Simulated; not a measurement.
The parent structure is Al3Ni2 (space group P-3m1, No. 164; non-magnetic; a cell from a computed database, its experimental status unchecked).

```
CELL_PARAMETERS angstrom
      4.00344     0.00000     0.00000
     -2.00172     3.46708     0.00000
      0.00000     0.00000     4.85935
ATOMIC_POSITIONS crystal
  Al 0.00000 0.00000 0.00000
  Al 0.33333 0.66667 0.64767
  Al 0.66667 0.33333 0.35233
  Ni 0.33333 0.66667 0.14567
  Ni 0.66667 0.33333 0.85433
```

Cartesian axes are those of the cell as printed.

Level of theory: PBEsol/PAW, no spin-orbit coupling.

For the base:

```
Quantity           Result
---------------  --------
Pressure          0.0 GPa
Volume per atom  13.49 Å³
```

The change: compressive biaxial strain of 0.56 % in the plane normal to [001], as in epitaxy on a mismatched substrate; the out-of-plane cell vector and the atoms relax.

Predict the new pressure and volume per atom.

The pressure (mean of the normal stresses, compression positive) goes from zero to 1.2 GPa; the volume per atom decreases by 0.11 Å³ (13.49 Å³ → 13.38 Å³).

Without a gap, meshes like the base's 13×13×10 leave anisotropic stresses uncertain by several tenths of a GPa, and small strain energies with them. Stability against distortions was not tested. Seeded moments were not kept for the base. All final runs are without spin polarisation.
